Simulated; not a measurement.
Consider KF in the rock salt structure (space group Fm-3m, No. 225; a = 5.307 Å). Axes: x, y, z lie along the cube axes.

The values are results of PBEsol/PAW, no SOC, not measurements.

Before the change:

The gap character is direct at Γ and the valence-band top at Γ is 0.00, 0.00, 0.00 eV.

Now apply this change: uniaxial strain ε_zz = +0.50 %, all other strain components held at zero, atoms relaxed at fixed cell.

Estimate the effect on the gap character, energy relative to the base and valence-band top at Γ.

The gap character stays direct at Γ; the energy stays essentially unchanged; the valence-band top at Γ (three highest levels, from the VBM) becomes 0.00, 0.00, -0.01 eV (base: 0.00, 0.00, 0.00 eV).

No phonon test of stability was made. Labels are those of the standard path for the cell's own space group.
